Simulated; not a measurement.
Start of a relaxation of a one-dimensional Re body, 11 atoms a period:

```
CELL_PARAMETERS angstrom
     14.00000     0.00000     0.00000
      0.00000    14.00000     0.00000
      0.00000     0.00000     9.36066
ATOMIC_POSITIONS crystal
  Re 0.59785 0.50000 0.00000
  Re 0.43257 0.57548 0.09091
  Re 0.48376 0.40114 0.18182
  Re 0.58200 0.55400 0.27273
  Re 0.40215 0.52814 0.36364
  Re 0.53947 0.40915 0.45454
  Re 0.53947 0.59085 0.54545
  Re 0.40215 0.47186 0.63636
  Re 0.58200 0.44600 0.72727
  Re 0.48376 0.59886 0.81818
  Re 0.43257 0.42452 0.90909
```

All values below come from PBE (plane waves to 420 eV, PAW). Mesh 1×1×8. No spin polarisation, so a magnetic state wasn't tested. It repeats along c; a and b span vacuum. A hypothetical model. Values not marked SOC lack spin–orbit coupling. Fermi–Dirac width 0.05 eV. Atoms and the period are free.

Q: What does it relax into, and how much energy is released?

A: The free energy falls by 2.299 eV a period.

```
CELL_PARAMETERS angstrom
     14.00000     0.00000     0.00000
      0.00000    14.00000     0.00000
      0.00000     0.00000     9.40561
ATOMIC_POSITIONS crystal
  Re 0.58927 0.50000 0.00000
  Re 0.43817 0.56900 0.09091
  Re 0.48497 0.40964 0.18182
  Re 0.57478 0.54938 0.27272
  Re 0.41039 0.52575 0.36364
  Re 0.53593 0.41696 0.45454
  Re 0.53593 0.58304 0.54546
  Re 0.41039 0.47425 0.63636
  Re 0.57478 0.45062 0.72728
  Re 0.48497 0.59036 0.81818
  Re 0.43817 0.43100 0.90909
```
